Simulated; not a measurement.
System: ScCl₃ (R-3, No. 148). Method: r²SCAN+rVV10 (PAW).

Settings: plane-wave cutoff 500 eV, 8×8×8 k mesh, Fermi–Dirac smearing 0.05 eV, scalar-relativistic PAW data made under PBE.

Computed at the level's own relaxed cell.

Q: Give the computed volume per atom, lattice constant a, c axis length and band gap.

A: 
- volume per atom: 25.56 Å³/atom
- lattice constant a: 6.347 Å
- c axis length: 17.581 Å
- band gap: 4.09 eV (on the SCF k mesh)

Computed values are for the static lattice.

Computing time: very roughly 8 core-minutes.
